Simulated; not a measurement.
## A computed series for ZrN: response to strain

The parent structure is ZrN in the rock salt structure (space group Fm-3m, No. 225; a = 4.5956 Å; relaxed with 0.1 eV smearing). Axes: x, y, z lie along the cube axes.

Strains are applied to the cell and any free atomic positions relax; under biaxial strain the out-of-plane vector relaxes too.

Levels (PAW, earlier PAW set): PBE (420 eV, scalar-relativistic without spin-orbit coupling); r2SCAN (500 eV, no SOC); PBE+SOC (420 eV, noncollinear with spin-orbit coupling).

Pressures by level, all at the geometries relaxed with PBE:

| case | PBE | r2SCAN | PBE+SOC |
|---|---|---|---|
| base | 0.0 GPa | -1.5 GPa | 0.0 GPa |
| biaxial strain −3.00 %, plane normal [110], relaxed out of plane | 10.9 GPa | 9.6 GPa | 10.8 GPa |
| isotropic strain −0.51 % | 3.9 GPa | 2.6 GPa | 3.9 GPa |
| isotropic strain +1.26 % | -8.6 GPa | -10.3 GPa | -8.6 GPa |
| uniaxial strain ε_zz = +2.29 % | -5.1 GPa | -6.7 GPa | -5.1 GPa |
| tensor shear ε_xz = −2.32 % | 0.1 GPa | -1.4 GPa | 0.1 GPa |

Single points use the geometry relaxed with PBE. Their cutoffs differ, which shifts pressures a little. Differences between runs with and without spin-orbit coupling are approximate. No phonon test of stability was made. The runs without spin-orbit coupling are not spin-polarised. An odd electron count without spin: ZrN.
